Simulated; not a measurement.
A structure of Ni 3C slid on a slip plane (started ferromagnetic) off equilibrium:

```xyz
9
Lattice="2.4880 0.0000 0.0000 -1.2440 2.1547 0.0000 0.0000 2.1547 18.2833" Properties=species:S:1:pos:R:3 pbc="T T T"
Ni     0.0000     0.0000     0.0331
Ni     0.0000     1.4365     2.0577
Ni     0.0000     2.8730     4.0801
Ni     0.0000     0.0000     6.1028
Ni     0.0000     1.4365     8.1259
Ni     0.0000     2.8730    10.1490
Ni     0.0000     0.0000    12.1717
Ni     0.0000     1.4365    14.1941
Ni     0.0000     2.8730    16.2188
```
Starting moments (μB, in the order of the record's atoms Ni Ni Ni Ni Ni Ni Ni Ni Ni): 0.7 0.7 0.7 0.7 0.7 0.7 0.7 0.7 0.7.

All values below come from PBE (plane waves to 420 eV, PAW). No spin–orbit coupling. Its k-point mesh 21×21×3, Fermi–Dirac width 0.05 eV.

Q: What forces act on the atoms (eV/Å, in the order given)?

A: 
```csv
atom,Fx,Fy,Fz
Ni1,0.000,-0.601,0.711
Ni2,0.000,-0.006,-0.007
Ni3,0.000,-0.014,-0.003
Ni4,0.000,-0.002,-0.002
Ni5,0.000,0.000,0.000
Ni6,0.000,0.002,0.002
Ni7,0.000,0.014,0.003
Ni8,0.000,0.006,0.007
Ni9,0.000,0.601,-0.711
```
